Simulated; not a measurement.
The parent structure is ZnSe in the zinc blende structure (space group F-43m, No. 216; a = 5.7330 Å).

(Cell as relaxed with PBE.)

Levels (PAW): PBE (420 eV, scalar-relativistic without spin-orbit coupling); r2SCAN (500 eV, no spin-orbit coupling).

Each level relaxes its own structure.

```json
[
 {"base": "volume per atom", "PBE": "23.55 Å³", "r2SCAN": "22.73 Å³"},
 {"base": "lattice parameter a", "PBE": "5.733 Å", "r2SCAN": "5.665 Å"},
 {"base": "band gap", "PBE": "1.15 eV", "r2SCAN": "1.87 eV"}
]
```

Modification: electron doping at 2.0×10^21 cm⁻³ (0.0942 per primitive cell with PBE, 0.0909 in r2SCAN's smaller cell), with a uniform compensating background at fixed cell and a 300 K Fermi–Dirac width.

```csv
quantity,PBE,r2SCAN
gap between the host's bands,1.12 eV,1.83 eV
Fermi level relative to the doped band's edge (positive inside the band; to 0.05 eV),+1.55 eV,+1.45 eV
```

PBE's gap between the host's bands lies 0.71 eV below r2SCAN's; PBE's Fermi level from band edge lies 0.10 eV above r2SCAN's. Neither level is exact; r2SCAN is the comparison here, not a measurement.

Charged cell with a jellium background: band edges are those of the host's band count, and energies are not comparable with the neutral cell. Gaps are read on the SCF mesh and a high-symmetry path. Relaxations can't break the symmetry they start with, and stability was not tested.
